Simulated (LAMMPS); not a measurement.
Film growth with the substrate temperature varied; first case: 360 Au atoms arriving one at a time, 3 ps apart with 0.2 eV each, on 1068 Å² of the (001) face of Cu (fcc) held at 270 K.

Method: classical MD, pair style eam, the elements' _u3.eam files (universal-3 set of Foiles, Baskes and Daw), run in LAMMPS.

| T (K) | crystalline share | film | roughness | height | below the old surface |
|---|---|---|---|---|---|
| 270 | 1.0 | crystalline | 1.0 Å | 5.8 Å | 6 of 360 |
| 540 | 1.0 | crystalline | 1.0 Å | 5.6 Å | 17 of 360 |
| 810 | 0.99 | crystalline | 1.0 Å | 5.5 Å | 58 of 360 |

Caution: growth rates of MD are many orders above those of real deposition.
